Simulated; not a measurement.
Cell A: a slab of Mg (hcp, P6₃/mmc) cut along (0001), 7 atoms, hexagonal cell of 3.20 Å (8.8 Å²), symmetry P-6m2, 15.6 Å thick under 16 Å of vacuum, in-plane vectors held at the crystal's; planes from bottom to top: Mg × 7; all atoms within 0.5 Å of the crystal's sites, so no reconstruction; spin state with PBE: run without spin, k-point mesh 17×17×1.
```
Mg
1.0
    3.19519     0.00000     0.00000
    1.59760     2.76712     0.00000
    0.00000     0.00000    31.58993
Mg
7
Direct
  0.00000   0.00000   0.25279
  0.66667   0.66667   0.33562
  0.00000   0.00000   0.41794
  0.66667   0.66667   0.50000
  0.00000   0.00000   0.58206
  0.66667   0.66667   0.66438
  0.00000   0.00000   0.74721
```

Cell B: a slab of Al (fcc, Fm-3m) cut along (111), 7 atoms, hexagonal cell of 2.86 Å (7.1 Å²), symmetry P-3m1, 14.0 Å thick under 16 Å of vacuum, in-plane vectors held at the crystal's; planes from bottom to top: Al × 7; all atoms within 0.5 Å of the crystal's sites, so no reconstruction; spin state with PBE: run without spin, k-point mesh 18×18×1.
```yaml
crystal:
  lattice:
    - [2.85750, 0.00000, 0.00000]
    - [1.42875, 2.47466, 0.00000]
    - [0.00000, 0.00000, 29.99882]
  atoms:
    - { symbol: Al, position: [0.00000, 0.00000, 0.26664] }
    - { symbol: Al, position: [0.33333, 0.33333, 0.34499] }
    - { symbol: Al, position: [0.66667, 0.66667, 0.42211] }
    - { symbol: Al, position: [0.00000, 0.00000, 0.50000] }
    - { symbol: Al, position: [0.33333, 0.33333, 0.57789] }
    - { symbol: Al, position: [0.66667, 0.66667, 0.65501] }
    - { symbol: Al, position: [0.00000, 0.00000, 0.73336] }
```

Cell C: a slab of Rh (fcc, Fm-3m) cut along (111), 7 atoms, hexagonal cell of 2.71 Å (6.4 Å²), symmetry P-3m1, 13.2 Å thick under 16 Å of vacuum, in-plane vectors held at the crystal's; planes from bottom to top: Rh × 7; all atoms within 0.5 Å of the crystal's sites, so no reconstruction; spin state with PBE: run without spin, k-point mesh 20×20×1.
```xyz
7
Lattice="2.7096 0.0000 0.0000 1.3548 2.3466 0.0000 0.0000 0.0000 29.2742" Properties=species:S:1:pos:R:3 pbc="T T T"
Rh     0.0000     0.0000     8.0498
Rh     1.3548     0.7822    10.2209
Rh     2.7096     1.5644    12.4165
Rh     0.0000     0.0000    14.6371
Rh     1.3548     0.7822    16.8577
Rh     2.7096     1.5644    19.0533
Rh     0.0000     0.0000    21.2243
```

Cell D: a slab of Pd (fcc, Fm-3m) cut along (111), 7 atoms, hexagonal cell of 2.79 Å (6.7 Å²), symmetry P-3m1, 13.7 Å thick under 16 Å of vacuum, in-plane vectors held at the crystal's; planes from bottom to top: Pd × 7; all atoms within 0.5 Å of the crystal's sites, so no reconstruction; spin state with PBE: run without spin, k-point mesh 19×19×1.
```xyz
7
Lattice="2.7900 0.0000 0.0000 1.3950 2.4162 0.0000 0.0000 0.0000 29.6682" Properties=species:S:1:pos:R:3 pbc="T T T"
Pd     0.0000     0.0000     8.0068
Pd     1.3950     0.8054    10.2878
Pd     2.7900     1.6108    12.5580
Pd     0.0000     0.0000    14.8341
Pd     1.3950     0.8054    17.1102
Pd     2.7900     1.6108    19.3804
Pd     0.0000     0.0000    21.6613
```

Cell E: a slab of Ag (fcc, Fm-3m) cut along (111), 7 atoms, hexagonal cell of 2.93 Å (7.4 Å²), symmetry P-3m1, 14.3 Å thick under 16 Å of vacuum, in-plane vectors held at the crystal's; planes from bottom to top: Ag × 7; all atoms within 0.5 Å of the crystal's sites, so no reconstruction; spin state with PBE: run without spin, k-point mesh 18×18×1.
```xyz
7
Lattice="2.9330 0.0000 0.0000 1.4665 2.5400 0.0000 0.0000 0.0000 30.3686" Properties=species:S:1:pos:R:3 pbc="T T T"
Ag     0.0000     0.0000     8.0350
Ag     1.4665     0.8467    10.4173
Ag     2.9330     1.6934    12.7951
Ag     0.0000     0.0000    15.1843
Ag     1.4665     0.8467    17.5735
Ag     2.9330     1.6934    19.9513
Ag     0.0000     0.0000    22.3335
```

Plane-wave PAW calculations with the program, its default PAW set, cutoff 500 eV. The structures are at rest with PBE, within the held lattices; other levels are single points on them. Neutral cells; Fermi-Dirac smearing of at most 0.10 eV in the solids, energies taken to zero width. The lattices are those relaxed with PBE, so at other levels the solids can be strained. No structure search was made; lower ones may exist. Values are for these cell sizes. The runs are scalar-relativistic, without spin-orbit coupling. A dispersion term ran beside these levels; it doesn't touch the electrons. Vacuum level less Fermi level; the slabs are metallic.

Question: Rank these by work function (top face) (eV) (lowest first), as r2SCAN gives it.

Answer: A (3.78), B (4.08), E (4.36), C (5.13), D (5.22)
